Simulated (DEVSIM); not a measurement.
Structure: abrupt In0.49Ga0.51P n-p junction, at 300 K.

| layer (left to right) | material | thickness (μm) | Nd (cm⁻³) | Na (cm⁻³) | τn (s) | τp (s) |
|---|---|---|---|---|---|---|
| 1 | In0.49Ga0.51P | 16.0 | 1.2e15 | - | 1.7e-9 | 1.7e-9 |
| 2 | In0.49Ga0.51P | 34.0 | - | 8e15 | 1.7e-9 | 1.7e-9 |

Left contact: ohmic. Right contact: ohmic. Voltage is applied to the left contact. Recombination: SRH at mid-gap, Auger. Mobility is constant in doping.

Constants are typed, rounded textbook-type inputs, not results; the design itself was drawn at random and stands for no fabricated device. Values at 300 K.

```tsv
parameter	In0.49Ga0.51P
gap (eV)	1.89
affinity (eV)	4
permittivity	11.8
Nc (cm⁻³)	9e17
Nv (cm⁻³)	1.3e19
μn (cm²/Vs)	1500
μp (cm²/Vs)	80
Cn (cm⁶/s)	3e-30
Cp (cm⁶/s)	3e-30
```

DEVSIM, 1D drift-diffusion, Boltzmann statistics, complete ionisation; no tunnelling, impact ionisation, image-force lowering or self-heating.

The doping Nd of layer 1 was swept, all else fixed.

```tsv
doping Nd of layer 1 (cm^-3)	potential step across the device at zero bias (V)	dark forward voltage at 1 A/cm² (V)	largest field in the device at zero bias (V/cm)
3.6e13	1.437	1.567	5800
1.2e14	1.468	1.466	7900
3.6e14	1.497	1.443	12000
1.2e15	1.528	1.447	22000
3.6e15	1.556	1.457	34000
1.2e16	1.587	1.465	48000
3.6e16	1.616	1.467	56000
```

From the first row to the last the potential step across the device at zero bias goes from 1.437 to 1.616. From the first row to the last the dark forward voltage at 1 A/cm² goes from 1.567 to 1.467.
